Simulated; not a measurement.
Start of a relaxation of Bi2(S,Se)3 alloy cell Bi4SSe5 (stibnite start):

```yaml
crystal:
  lattice:
    - [0.00000, 4.11525, 0.00000]
    - [0.00000, 0.00000, 11.53575]
    - [12.12912, 0.00000, 0.00000]
  atoms:
    - { symbol: Bi, position: [0.75000, 0.03809, 0.14032] }
    - { symbol: Bi, position: [0.25000, 0.96191, 0.85968] }
    - { symbol: Bi, position: [0.25000, 0.53809, 0.35968] }
    - { symbol: Bi, position: [0.75000, 0.46191, 0.64032] }
    - { symbol: Bi, position: [0.25000, 0.32959, 0.03381] }
    - { symbol: Bi, position: [0.75000, 0.67041, 0.96619] }
    - { symbol: Bi, position: [0.75000, 0.82959, 0.46619] }
    - { symbol: Bi, position: [0.25000, 0.17041, 0.53381] }
    - { symbol: Se, position: [0.75000, 0.12753, 0.94835] }
    - { symbol: Se, position: [0.25000, 0.87247, 0.05165] }
    - { symbol: Se, position: [0.25000, 0.62753, 0.55165] }
    - { symbol: Se, position: [0.75000, 0.37247, 0.44835] }
    - { symbol: Se, position: [0.25000, 0.19210, 0.20533] }
    - { symbol: S, position: [0.75000, 0.80790, 0.79467] }
    - { symbol: Se, position: [0.75000, 0.69210, 0.29467] }
    - { symbol: Se, position: [0.25000, 0.30790, 0.70533] }
    - { symbol: S, position: [0.75000, 0.05410, 0.62735] }
    - { symbol: Se, position: [0.25000, 0.94590, 0.37265] }
    - { symbol: Se, position: [0.25000, 0.55410, 0.87265] }
    - { symbol: Se, position: [0.75000, 0.44590, 0.12735] }
```

These are PBE+D3(BJ) (plane waves to 420 eV, PAW) values and carry that method's errors. Scalar-relativistic, without spin–orbit coupling. Its k-point mesh 6×2×2, Fermi–Dirac width 0.01 eV.

Held fixed: nothing of the cell; free forces relaxed under 0.03 eV/Å.

What does it relax into, and how much energy is released?

The energy falls by 1.602 eV, and the end has space group Pm, which the start had and the run cannot lower.

```yaml
crystal:
  lattice:
    - [0.00000, 4.09564, 0.00000]
    - [0.05666, 0.00000, 11.36611]
    - [11.57085, 0.00000, 0.05957]
  atoms:
    - { symbol: Bi, position: [0.75000, 0.03776, 0.16261] }
    - { symbol: Bi, position: [0.25000, 0.96589, 0.83254] }
    - { symbol: Bi, position: [0.25000, 0.53843, 0.33839] }
    - { symbol: Bi, position: [0.75000, 0.45501, 0.66250] }
    - { symbol: Bi, position: [0.25000, 0.33243, 0.00409] }
    - { symbol: Bi, position: [0.75000, 0.67895, 0.98604] }
    - { symbol: Bi, position: [0.75000, 0.82698, 0.50363] }
    - { symbol: Bi, position: [0.25000, 0.16491, 0.50893] }
    - { symbol: Se, position: [0.75000, 0.13372, 0.94290] }
    - { symbol: Se, position: [0.25000, 0.86816, 0.05223] }
    - { symbol: Se, position: [0.25000, 0.62874, 0.55876] }
    - { symbol: Se, position: [0.75000, 0.36023, 0.44418] }
    - { symbol: Se, position: [0.25000, 0.20089, 0.22135] }
    - { symbol: S, position: [0.75000, 0.81073, 0.78341] }
    - { symbol: Se, position: [0.75000, 0.70359, 0.28337] }
    - { symbol: Se, position: [0.25000, 0.29120, 0.72532] }
    - { symbol: S, position: [0.75000, 0.05220, 0.62122] }
    - { symbol: Se, position: [0.25000, 0.94148, 0.37655] }
    - { symbol: Se, position: [0.25000, 0.55887, 0.86665] }
    - { symbol: Se, position: [0.75000, 0.44986, 0.12532] }
```
